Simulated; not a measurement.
Take PtS₂ in the CdI2 type structure (space group P-3m1, No. 164; layered, stacked along the Cartesian z axis) as the base.

```yaml
crystal:
  lattice:
    - [3.58364, 0.00000, 0.00000]
    - [-1.79182, 3.10352, 0.00000]
    - [0.00000, 0.00000, 4.65679]
  atoms:
    - { symbol: Pt, position: [0.00000, 0.00000, 0.00000] }
    - { symbol: S, position: [0.66667, 0.33333, 0.25897] }
    - { symbol: S, position: [0.33333, 0.66667, 0.74103] }
```

Cartesian axes are those of the cell as printed.

Level of theory: PBE-D3(BJ), no spin-orbit coupling.

Before the change:

```
Quantity           Result
---------------  --------
Pressure          0.0 GPa
Volume per atom  17.26 Å³
```

Modification: tensile biaxial strain of 0.50 % in the plane normal to [001], as in epitaxy on a mismatched substrate; the out-of-plane cell vector and the atoms relax.

### Question
Predict the new pressure and volume per atom.

### Answer
The pressure (mean of the normal stresses, compression positive) goes from zero to -0.8 GPa; the volume per atom goes up by 0.04 Å³ (17.26 Å³ → 17.30 Å³).

Whether these cells are dynamically stable was not tested. All final runs are without spin polarisation.
